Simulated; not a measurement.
**RbBr: energy against strain**

RbBr (rock salt, Fm-3m, 43.201 Å³/atom at rest) under an equal strain ε in the (111) plane with the normal axis free, as in a coherent film. PBE in a plane-wave DFT program (PAW, default set), 420 eV, 8×8×8 Γ-centred mesh, Fermi-Dirac smearing 0.05 eV; ions are relaxed within the symmetry of each cell.

Here s stands for strain and y for E less E0.

```csv
strain (%),E less E0 (meV/atom)
-2.50,?
-1.25,0.74
-0.83,0.32
-0.42,0.08
0.00,0.00
0.42,0.08
0.83,0.31
1.25,0.70
```

Taking a parabola for y over the 7 complete rows: Least squares gives y = -0.001 - 0.0120·s + 0.4613·s². Residuals (row less fit): 0.005, -0.007, -0.005, 0.001, 0.005, 0.003, -0.005; standard error 0.006 (degrees of freedom: 4). Twice the quadratic coefficient over the volume, 2 × 0.4613 meV × 10⁴ × 0.1602 / 43.201 Å³, is twice the biaxial elastic modulus of this plane = 34 ± 0.3 GPa.

Q: Estimate the missing y (s = -2.50); what did the run itself give?

A: y = -0.001 - 0.0120 × (-2.50) + 0.4613 × (-2.50)² = 2.912 meV/atom. The calculation gives 3.01 meV/atom, 0.098 meV/atom above the prediction (3.3 % of the range of y in the table). The row lies outside the fitted rows, so this is an extrapolation. From the scatter of the fitted rows alone, a prediction at this place has a standard error of 0.024 meV/atom, so the miss is 4.1 times that.

One order more, fitted to all 13 runs of the series, follows each within 0.01, so the miss is the next term of a smooth law. Rows are the converged runs of the series near zero and its far end; series whose fitted rows scatter by over a few per cent of the range, as at a crossing or softening among them, aren't shown in this form. Most that stay on the fit to the last digits aren't either.
